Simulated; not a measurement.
The parent structure is AlAs in the zinc blende structure (space group F-43m, No. 216; a = 5.675 Å).

Modification: a fraction x = 0.25 of the Al sites is given to Ga, ordered in a cell of 8 atoms (starting symmetry Amm2) and fully relaxed.

The other end (x = 1) is GaAs in the zinc blende structure (space group F-43m, No. 216): 22.65 Å³/atom, gap 0.42 eV.

Levels (PAW): PBEsol (420 eV, spin-orbit coupling left out); PBEsol+SOC (420 eV, with spin-orbit coupling).

The geometry is relaxed with PBEsol.

PBEsol valence-band top at Γ: 0.00, -0.01, -0.02 eV
PBEsol band gap: 1.07 eV
PBEsol gap character: direct at Γ
PBEsol width of the top valence band: 1.90 eV

### Question
What does PBEsol+SOC give at this geometry for the valence-band top at Γ, band gap, gap character and width of the top valence band?

### Answer
The valence-band top at Γ (three highest Kramers pairs, from the VBM) becomes 0.00, -0.01, -0.32 eV (PBEsol: 0.00, -0.01, -0.02 eV); the band gap drops by 0.10 eV, from 1.07 eV to 0.97 eV; the gap character (in this cell's own zone, which can be folded) remains direct at Γ; the width of the top valence band grows by 0.064 eV, from 1.90 eV to 1.97 eV.

Single points use the geometry relaxed with PBEsol. Differences between runs with and without spin-orbit coupling are approximate. These are small ordered cells, not random alloys; other orderings at the same x differ. No phonon test of stability was made. Labels are those of the standard path for the cell's own space group.
